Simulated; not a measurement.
The parent structure is BN in the zinc blende structure (space group F-43m, No. 216; a = 3.610 Å). Axes: x, y, z lie along the cube axes.

Structures relaxed with r2SCAN (plane waves to 500 eV, PAW, no spin-orbit coupling).

Base:

Simulated powder pattern, Cu Kα1, λ = 1.54056 Å (kinematic, ideal powder, no thermal factors, no anomalous dispersion; the 10 strongest lines at most, above 2 %, up to 2θ = 90°):

```json
[
 {"2θ (°)": "43.38", "I/Imax (%)": "100", "hkl": "(111)"},
 {"2θ (°)": "50.53", "I/Imax (%)": "4.8", "hkl": "(200)"},
 {"2θ (°)": "74.25", "I/Imax (%)": "37", "hkl": "(220)"}
]
```

It is then changed as follows: biaxial strain −3.00 %, plane normal [001], relaxed out of plane (Cartesian); in-plane vectors clamped, the third vector and the atoms free.

After the change:

Simulated powder pattern, Cu Kα1, λ = 1.54056 Å (kinematic, ideal powder, no thermal factors, no anomalous dispersion; the 10 strongest lines at most, above 2 %, up to 2θ = 90°):

| 2θ (°) | d (Å) | I/Imax (%) | hkl |
|---|---|---|---|
| 44.14 | 2.050 | 100 | (111) |
| 52.21 | 1.751 | 2.9 | (200) |
| 75.07 | 1.264 | 26 | (202) |
| 76.96 | 1.238 | 12 | (220) |
| 89.59 | 1.093 | 8.3 | (1 1 3) |

The indices refer to the base's conventional cell; one index is shown for lines that coincide. The space group is now I-4m2 (No. 119).

No phonon test of stability was made.

The program is a quantum-chemistry and plane-wave code.
